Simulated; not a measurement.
Consider this model of liquid or glassy (it is in mid-quench) Si24O47H2. The frame is taken from the quench, at a set temperature of 2320 K (mean kinetic temperature of the ramp that ends there 2427 K), run with the CHGNet potential and a short-range wall. O atoms were pushed apart under 1.9 Å during the dynamics, to hinder bonds among them. The volume is set by the preparation, not predicted. It is a model cell: composition and starting density were chosen by hand, and all elements were melted together. Formal charges leave 4 electrons over. The stretch lasted under a few ps.

```yaml
crystal:
  lattice:
    - [10.49554, 0.00000, 0.00000]
    - [0.00000, 10.49554, 0.00000]
    - [0.00000, 0.00000, 10.49554]
  atoms:
    - { symbol: Si, position: [0.23692, 0.38261, 0.96896] }
    - { symbol: Si, position: [0.19509, 0.22060, 0.70142] }
    - { symbol: Si, position: [0.44778, 0.41578, 0.64075] }
    - { symbol: Si, position: [0.06783, 0.99457, 0.80418] }
    - { symbol: Si, position: [0.99348, 0.61793, 0.34864] }
    - { symbol: Si, position: [0.51899, 0.93229, 0.53945] }
    - { symbol: Si, position: [0.32539, 0.80047, 0.14054] }
    - { symbol: Si, position: [0.00669, 0.51300, 0.08998] }
    - { symbol: Si, position: [0.32843, 0.21455, 0.21668] }
    - { symbol: Si, position: [0.79067, 0.00405, 0.39444] }
    - { symbol: Si, position: [0.25789, 0.97771, 0.39566] }
    - { symbol: Si, position: [0.83576, 0.82579, 0.19249] }
    - { symbol: Si, position: [0.25680, 0.71188, 0.46361] }
    - { symbol: Si, position: [0.37998, 0.72101, 0.66257] }
    - { symbol: Si, position: [0.72396, 0.40350, 0.04328] }
    - { symbol: Si, position: [0.46534, 0.91071, 0.84396] }
    - { symbol: Si, position: [0.91311, 0.11796, 0.63233] }
    - { symbol: Si, position: [0.59471, 0.91531, 0.06954] }
    - { symbol: Si, position: [0.43000, 0.53120, 0.10083] }
    - { symbol: Si, position: [0.72810, 0.32557, 0.72610] }
    - { symbol: Si, position: [0.90349, 0.56089, 0.61039] }
    - { symbol: Si, position: [0.62543, 0.17723, 0.19929] }
    - { symbol: Si, position: [0.36641, 0.45946, 0.37474] }
    - { symbol: Si, position: [0.03267, 0.79495, 0.01204] }
    - { symbol: O, position: [0.64031, 0.05990, 0.06585] }
    - { symbol: O, position: [0.90658, 0.89023, 0.05686] }
    - { symbol: O, position: [0.30412, 0.26754, 0.06644] }
    - { symbol: O, position: [0.45598, 0.91176, 0.12280] }
    - { symbol: O, position: [0.11428, 0.98611, 0.44872] }
    - { symbol: O, position: [0.41816, 0.55973, 0.68424] }
    - { symbol: O, position: [0.70728, 0.26635, 0.10689] }
    - { symbol: O, position: [0.68346, 0.82241, 0.16869] }
    - { symbol: O, position: [0.16804, 0.31876, 0.83016] }
    - { symbol: O, position: [0.06796, 0.10779, 0.91458] }
    - { symbol: O, position: [0.86245, 0.48466, 0.09145] }
    - { symbol: O, position: [0.08311, 0.70143, 0.45523] }
    - { symbol: O, position: [0.24251, 0.76368, 0.60776] }
    - { symbol: O, position: [0.31254, 0.29762, 0.66492] }
    - { symbol: O, position: [0.02730, 0.64159, 0.00160] }
    - { symbol: O, position: [0.60465, 0.84327, 0.93102] }
    - { symbol: O, position: [0.39423, 0.03467, 0.48818] }
    - { symbol: O, position: [0.33563, 0.29978, 0.36000] }
    - { symbol: O, position: [0.43375, 0.47624, 0.24034] }
    - { symbol: O, position: [0.71137, 0.12054, 0.31621] }
    - { symbol: O, position: [0.23823, 0.09764, 0.30270] }
    - { symbol: O, position: [0.68242, 0.92990, 0.47192] }
    - { symbol: O, position: [0.76783, 0.17894, 0.67739] }
    - { symbol: O, position: [0.74907, 0.35848, 0.88548] }
    - { symbol: O, position: [0.48163, 0.44511, 0.48111] }
    - { symbol: O, position: [0.09830, 0.86966, 0.88964] }
    - { symbol: O, position: [0.38234, 0.78329, 0.79632] }
    - { symbol: O, position: [0.02311, 0.21888, 0.66827] }
    - { symbol: O, position: [0.57251, 0.33513, 0.70405] }
    - { symbol: O, position: [0.04654, 0.50683, 0.24043] }
    - { symbol: O, position: [0.79736, 0.44945, 0.63092] }
    - { symbol: O, position: [0.39796, 0.68104, 0.10795] }
    - { symbol: O, position: [0.33697, 0.50075, 0.95919] }
    - { symbol: O, position: [0.87896, 0.93994, 0.28899] }
    - { symbol: O, position: [0.92988, 0.53536, 0.45912] }
    - { symbol: O, position: [0.57063, 0.47427, 0.04748] }
    - { symbol: O, position: [0.08760, 0.42137, 0.99880] }
    - { symbol: O, position: [0.89429, 0.06543, 0.50254] }
    - { symbol: O, position: [0.28157, 0.82936, 0.36034] }
    - { symbol: O, position: [0.91700, 0.71405, 0.25830] }
    - { symbol: O, position: [0.28782, 0.58579, 0.38266] }
    - { symbol: O, position: [0.17356, 0.77873, 0.09416] }
    - { symbol: O, position: [0.46650, 0.77670, 0.56390] }
    - { symbol: O, position: [0.54474, 0.99154, 0.69950] }
    - { symbol: O, position: [0.19448, 0.07213, 0.71486] }
    - { symbol: O, position: [0.46949, 0.18427, 0.18849] }
    - { symbol: O, position: [0.95621, 0.97290, 0.70889] }
    - { symbol: H, position: [0.01438, 0.16586, 0.94846] }
    - { symbol: H, position: [0.04031, 0.03638, 0.41213] }
```

The numbers are results of PBE, scalar-relativistic without spin-orbit coupling (plane waves to 420 eV, PAW), not measurements. Sampling: the zone centre alone; Fermi-Dirac width 0.1 eV; no spin polarisation.

Problem. What static pressure (without the ions' kinetic part) does the frame have on this sampling and cutoff?

Solution. -1.57 GPa

Problem. List the forces that the calculation returns.

Solution. 
```csv
atom,Fx,Fy,Fz
Si1,-2.84,-3.25,-2.95
Si2,-5.35,1.32,4.10
Si3,0.45,-2.99,-1.09
Si4,3.05,2.96,1.89
Si5,2.60,-0.46,1.37
Si6,1.30,2.72,3.50
Si7,-1.67,5.08,-0.67
Si8,2.07,0.79,-0.95
Si9,-3.00,0.28,2.95
Si10,-0.59,2.85,0.92
Si11,0.35,4.15,2.02
Si12,0.45,2.33,-1.59
Si13,-7.55,0.77,-1.92
Si14,-1.58,-4.89,5.23
Si15,-0.26,1.48,-3.52
Si16,2.68,1.27,-0.69
Si17,0.13,1.17,6.95
Si18,3.04,-0.96,-1.69
Si19,2.16,-1.23,-4.64
Si20,0.56,1.81,0.53
Si21,0.11,0.37,1.30
Si22,0.38,-4.70,-3.36
Si23,2.83,-5.43,0.65
Si24,1.60,1.81,-0.94
O25,0.14,0.96,2.43
O26,1.48,-3.68,0.91
O27,-2.02,1.20,0.91
O28,-6.48,-1.50,2.42
O29,-0.85,-0.46,0.68
O30,-1.20,1.74,0.21
O31,0.57,2.01,1.64
O32,0.54,-0.38,0.36
O33,2.26,-0.17,1.37
O34,1.90,-3.55,-1.16
O35,-6.74,-2.26,-0.79
O36,2.44,-0.59,-2.59
O37,-0.06,-1.31,-0.11
O38,6.19,3.86,-3.81
O39,-1.66,0.76,0.04
O40,-1.79,0.85,-0.99
O41,0.37,-3.78,-1.20
O42,-1.70,2.01,-1.68
O43,0.27,0.19,-1.16
O44,-0.71,0.73,0.11
O45,2.04,1.68,-4.59
O46,-3.62,-1.07,1.08
O47,1.48,1.15,0.48
O48,-0.07,0.47,0.02
O49,-1.32,-0.24,1.83
O50,-0.46,-1.09,-0.39
O51,0.86,0.81,2.29
O52,1.12,1.16,-1.33
O53,-1.85,1.47,-0.88
O54,0.65,1.64,1.06
O55,-1.77,-3.07,2.08
O56,2.19,-3.41,-0.20
O57,0.82,-0.37,2.89
O58,-0.34,0.27,0.81
O59,-1.63,-1.21,-1.15
O60,1.97,0.33,0.29
O61,0.84,-0.44,2.28
O62,-2.39,-2.07,-7.95
O63,1.68,-0.94,-1.38
O64,-1.21,-0.51,-0.85
O65,-0.64,1.04,1.17
O66,2.22,1.68,2.02
O67,5.11,3.21,-5.64
O68,-1.59,-2.91,-1.62
O69,0.34,-3.90,1.17
O70,4.78,-0.71,1.12
O71,-2.35,1.68,-1.39
H72,-2.58,2.37,1.04
H73,1.87,-0.90,0.73
```
(forces in eV/Å)
